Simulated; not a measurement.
System: N vacancy in beta Ge3N4 (charge state +1). The step: a nearby N atom hops onto the vacant site (strongly reconstructed ends); the atom moves 2.97 Å along (-0.36, -0.37, 0.00) of the unit cell; the moving atom starts with neighbours 3 Ge at 1.87 Å and ends with Ge at 1.81, 2 Ge at 1.86 Å. DFT values are from the program (plane-wave PAW, 420 eV unless said) in a cell of 84 host sites, spin-restricted, static, with no finite-size correction. The charge state is imposed; whether it is stable for some Fermi level was not computed. Forms of the defect that were not tried may lie lower. The start lies 0.19 eV above the end of this step (PBE), so it is not the lowest form of the defect. For the PBE band: the saddle point's order was not checked, and it lies on a symmetry element of the cell, where a band can be held.

```json
[
 {"Level": "PBE, one k-point at (0.250, 0.250, 0.250), band relaxed", "Forward barrier (eV)": "2.59", "Cost of the band or of the saddle's single point": "around 40 core-minutes (rough)"},
 {"Level": "PBE, a 2×2×2 k-point mesh shifted by half a step along c, same geometries", "Forward barrier (eV)": "2.60", "Cost of the band or of the saddle's single point": "very roughly 4 core-minutes"},
 {"Level": "r2SCAN at 500 eV, one k-point at (0.250, 0.250, 0.250), same geometries", "Forward barrier (eV)": "3.18", "Cost of the band or of the saddle's single point": "very roughly 90 core-seconds"}
]
```

The program is a code for electronic structure.
